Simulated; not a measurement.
**Amorphous Al24Ba4O40**

The cell was made by melting and quenching with the CHGNet potential and then relaxed with DFT. O atoms were pushed apart under 1.9 Å during the dynamics, to hinder bonds among them. The hot cell started wider than the set density and was brought back towards it in steps. It is the lowest in DFT energy of 2 quenches. It is a model cell: composition and starting density were chosen by hand, and all elements were melted together. No dispersion term was used.

Methods: PBE, scalar-relativistic without spin-orbit coupling; r2SCAN, scalar-relativistic without spin-orbit coupling; HSE06, scalar-relativistic without spin-orbit coupling. Geometry, pressure, stress and energy are those of the PBE run. Its sampling: a 2×2×2 Γ-centred mesh; Fermi-Dirac width 0.02 eV; no spin polarisation. Other functionals are single points at the zone centre (r2SCAN at 500 eV; exact exchange cut at the cell's faces), free to take moments where seeds were set. At PBE the levels at the filled edge of the gap are localised (band-tail or defect states), and the nearest spread-out levels lie 3.9 eV apart at the zone centre.

The number of atoms in the cell comes out as 68 and the density (volume relaxed, without dispersion) comes out as 3.50 g/cm³. The volume per atom is 86.6 bohr³ and the pressure on a 2×2×2 Γ-centred mesh is 0.04 GPa. The largest force and stress component on that mesh (the relaxation ran on the zone centre alone) is 0.03 eV/Å and 0.1 GPa. The energy relative to corundum + rock-salt BaO (lowest mix at this level among the phases computed, not always the ambient ones) is 55 meV/atom, the level gap on a 2×2×2 Γ-centred mesh (PBE) is 3.43 eV and the level gap at the zone centre (PBE) is 3.45 eV. The level gap at the zone centre (r2SCAN) is 4.05 eV. The level gap at the zone centre (HSE06) comes out as 5.08 eV.

Neighbours within Al-Al 2.66 Å, Al-Ba 3.70 Å, Al-O 2.32 Å, Ba-Ba 4.73 Å, Ba-O 3.37 Å, O-O 1.58 Å count as bonded. Two cations that share two anions don't count as bonded, nor two that share one unless they lie closer than Al-Al 2.59 Å, Al-Ba 3.60 Å, Ba-Ba 4.60 Å.

```
Property                                                                                               Value
---------------------------------  -------------------------------------------------------------------------
Mean coordination of Al by anions  4.42 (14 with 4, 10 with 5); 1 close contacts or bonds to cations besides
Mean coordination of Ba by anions    7.75 (1 with 7, 3 with 8); 1 close contacts or bonds to cations besides
Mean coordination of O                                                 3.42 (1 with 2, 21 with 3, 18 with 4)
Mean Al-O bond                                                         1.836 Å (spread 0.085 Å, 106 counted)
Mean Ba-O bond                                                          2.906 Å (spread 0.240 Å, 31 counted)
```

Its density started from a set value of 3.68 g/cm³. The quench (nominally 240 K/ps over its main leg) was far faster than any real one, so the model tends to hold more defects than a real film. A cell of this size samples the disorder only roughly. Volume and shape were free in the relaxation.
